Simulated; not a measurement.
Reference: BaTiO$_{3}$ (P4mm), PBEsol, rigid bands (plane waves, PAW, scalar-relativistic); axes and stresses refer to this cell.

```xyz
5
Lattice="3.9553 0.0000 0.0000 0.0000 3.9553 0.0000 0.0000 0.0000 4.0446" Properties=species:S:1:pos:R:3 pbc="T T T"
Ba     1.9777     1.9777     2.3563
Ti     0.0000     0.0000     0.3956
O      0.0000     1.9777     0.2566
O      1.9777     0.0000     0.2566
O      0.0000     0.0000     2.2355
```

The Seebeck coefficient, n-type 1e19 cm⁻³ is -311 μV/K. The electron mass along x is 0.43 mₑ and the band gap is 1.85 eV.

Task: Change: biaxial strain xx = yy = +1.5 %, z clamped with spin-orbit coupling. What happens to Seebeck coefficient, n-type 1e19 cm⁻³, electron mass along x, band gap?

Result: Seebeck coefficient, n-type 1e19 cm⁻³ moves little, to -314 μV/K; electron mass along x rises to 0.45 mₑ; band gap moves little, to 1.80 eV.

Task: Change: biaxial strain xx = yy = +3 %, z clamped with spin-orbit coupling. What happens to Seebeck coefficient, n-type 1e19 cm⁻³, electron mass along x, band gap?

Result: Seebeck coefficient, n-type 1e19 cm⁻³ moves little, to -316 μV/K; electron mass along x goes up to 0.47 mₑ; band gap drops to 1.76 eV.

Task: Change: uniaxial stress zz = -3 GPa (compression positive) with spin-orbit coupling. What happens to Seebeck coefficient, n-type 1e19 cm⁻³, electron mass along x, band gap?

Result: Seebeck coefficient, n-type 1e19 cm⁻³ goes up in size to -322 μV/K; electron mass along x increases to 0.45 mₑ; band gap moves little, to 1.86 eV.

Masses are for dilute carriers at 300 K, harmonic means over directions unless an axis is named. Seebeck coefficients are for the stated density at 300 K, with one relaxation time for all states and whether or not that doping can be reached. Spin-orbit coupling is left out unless a row names it. Stresses and pressures are the targets of the relaxation.  The structure type is held under load, also where the real crystal would transform.
